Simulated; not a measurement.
Start of a relaxation of Al-slab on MoSe2 (a run towards one local minimum of the spacing) (MoSe2 trigonal-prismatic (1H); the planes next to the gap being Se below and Al above; layers strained to one cell):

```
CELL_PARAMETERS angstrom
      8.68410     0.00000     0.00000
     -4.34205     7.52065     0.00000
      0.00000     0.00000    31.20300
ATOMIC_POSITIONS crystal
  Se 0.23810 0.04762 0.28843
  Se 0.38095 0.47619 0.28843
  Se 0.52381 0.90476 0.28843
  Se 0.66667 0.33333 0.28843
  Se 0.80952 0.76190 0.28843
  Se 0.95238 0.19048 0.28843
  Se 0.09524 0.61905 0.28843
  Mo 0.19048 0.23810 0.34195
  Mo 0.33333 0.66667 0.34195
  Mo 0.47619 0.09524 0.34195
  Mo 0.61905 0.52381 0.34195
  Mo 0.76190 0.95238 0.34195
  Mo 0.90476 0.38095 0.34195
  Mo 0.04762 0.80952 0.34195
  Se 0.23810 0.04762 0.39547
  Se 0.38095 0.47619 0.39547
  Se 0.52381 0.90476 0.39547
  Se 0.66667 0.33333 0.39547
  Se 0.80952 0.76190 0.39547
  Se 0.95238 0.19048 0.39547
  Se 0.09524 0.61905 0.39547
  Al 0.11111 0.22222 0.48841
  Al 0.11111 0.55556 0.48841
  Al 0.11111 0.88889 0.48841
  Al 0.44444 0.22222 0.48841
  Al 0.44444 0.55556 0.48841
  Al 0.44444 0.88889 0.48841
  Al 0.77778 0.22222 0.48841
  Al 0.77778 0.55556 0.48841
  Al 0.77778 0.88889 0.48841
  Al 0.00000 0.00000 0.56280
  Al 0.00000 0.33333 0.56280
  Al 0.00000 0.66667 0.56280
  Al 0.33333 0.00000 0.56280
  Al 0.33333 0.33333 0.56280
  Al 0.33333 0.66667 0.56280
  Al 0.66667 0.00000 0.56280
  Al 0.66667 0.33333 0.56280
  Al 0.66667 0.66667 0.56280
  Al 0.88889 0.11111 0.63718
  Al 0.88889 0.44444 0.63718
  Al 0.88889 0.77778 0.63718
  Al 0.22222 0.11111 0.63718
  Al 0.22222 0.44444 0.63718
  Al 0.22222 0.77778 0.63718
  Al 0.55556 0.11111 0.63718
  Al 0.55556 0.44444 0.63718
  Al 0.55556 0.77778 0.63718
  Al 0.11111 0.22222 0.71156
  Al 0.11111 0.55556 0.71156
  Al 0.11111 0.88889 0.71156
  Al 0.44444 0.22222 0.71156
  Al 0.44444 0.55556 0.71156
  Al 0.44444 0.88889 0.71156
  Al 0.77778 0.22222 0.71156
  Al 0.77778 0.55556 0.71156
  Al 0.77778 0.88889 0.71156
```

Calculation: PBE+D3(BJ) (plane waves to 420 eV, PAW). Spin–orbit coupling is left out; the runs are not spin-polarised. Its k-point mesh 5×5×1, Fermi–Dirac width 0.05 eV. A dipole correction is on.

Held fixed: the whole cell; x and y of atoms 40, 41, 42, 43, 44, 45, 46, 47, 48, 49, 50, 51, 52, 53, 54, 55, 56, 57 are held; free forces relaxed under 0.02 eV/Å.

Problem. What does it relax into, and how much energy is released?

Solution. The energy falls by 0.287 eV, and the end has space group P3, which the start had and the run cannot lower; the largest move of an atom within the cell is 0.175 Å (Al54).

```
CELL_PARAMETERS angstrom
      8.68410     0.00000     0.00000
     -4.34205     7.52065     0.00000
      0.00000     0.00000    31.20300
ATOMIC_POSITIONS crystal
  Se 0.23737 0.04728 0.29267
  Se 0.38107 0.47617 0.29275
  Se 0.52383 0.90490 0.29275
  Se 0.66667 0.33333 0.29253
  Se 0.80990 0.76263 0.29267
  Se 0.95272 0.19010 0.29267
  Se 0.09510 0.61893 0.29275
  Mo 0.19057 0.23775 0.34639
  Mo 0.33333 0.66667 0.34639
  Mo 0.47564 0.09567 0.34623
  Mo 0.62003 0.52436 0.34623
  Mo 0.76225 0.95282 0.34639
  Mo 0.90433 0.37997 0.34623
  Mo 0.04718 0.80943 0.34639
  Se 0.23802 0.04747 0.40068
  Se 0.38312 0.47757 0.40020
  Se 0.52243 0.90555 0.40020
  Se 0.66667 0.33333 0.40058
  Se 0.80945 0.76198 0.40068
  Se 0.95253 0.19055 0.40068
  Se 0.09445 0.61688 0.40020
  Al 0.11069 0.22174 0.48946
  Al 0.11058 0.55529 0.48772
  Al 0.11105 0.88931 0.48946
  Al 0.44463 0.22273 0.48912
  Al 0.44471 0.55529 0.48772
  Al 0.44471 0.88942 0.48772
  Al 0.77727 0.22190 0.48912
  Al 0.77810 0.55537 0.48912
  Al 0.77826 0.88895 0.48946
  Al 0.00000 0.00000 0.56186
  Al 0.99964 0.33259 0.56145
  Al 0.00128 0.66616 0.56146
  Al 0.33295 0.00036 0.56145
  Al 0.33384 0.33512 0.56146
  Al 0.33333 0.66667 0.56141
  Al 0.66488 0.99872 0.56146
  Al 0.66667 0.33333 0.56124
  Al 0.66741 0.66705 0.56145
  Al 0.88889 0.11111 0.63306
  Al 0.88889 0.44444 0.63317
  Al 0.88889 0.77778 0.63306
  Al 0.22222 0.11111 0.63306
  Al 0.22222 0.44444 0.63308
  Al 0.22222 0.77778 0.63308
  Al 0.55556 0.11111 0.63317
  Al 0.55556 0.44444 0.63317
  Al 0.55556 0.77778 0.63308
  Al 0.11111 0.22222 0.70609
  Al 0.11111 0.55556 0.70595
  Al 0.11111 0.88889 0.70609
  Al 0.44444 0.22222 0.70605
  Al 0.44444 0.55556 0.70595
  Al 0.44444 0.88889 0.70595
  Al 0.77778 0.22222 0.70605
  Al 0.77778 0.55556 0.70605
  Al 0.77778 0.88889 0.70609
```
